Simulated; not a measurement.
**BeS, response to strain**

The parent structure is BeS in the zinc blende structure (space group F-43m, No. 216; a = 4.876 Å). Axes: x, y, z lie along the cube axes.

Strains are applied to the cell and any free atomic positions relax; under biaxial strain the out-of-plane vector relaxes too.

Level of theory: PBE (PAW; 420 eV plane waves; no spin-orbit coupling).

Notes on the quantities. energy relative to the base: free energy F.

| biaxial strain, plane normal [111], relaxed out of plane (%) | energy relative to the base (meV/atom) |
|---|---|
| -2.5 | 13.5 |
| -2.08 | ? |
| -1.67 | 5.9 |
| -1.25 | 3.3 |
| -0.83 | 1.4 |
| -0.42 | 0.4 |
| 0 | 0.0 |

Fit ΔE = Aε² + Bε³ (ε in %) to the rows shown and predict the withheld row.

Least squares on the printed values gives A = 2.04 and B = -0.050 meV/atom (largest residual 0.0 meV/atom); this predicts 9.3 meV/atom, and the run gives 9.3 meV/atom, in agreement.

Stability against distortions was not tested.
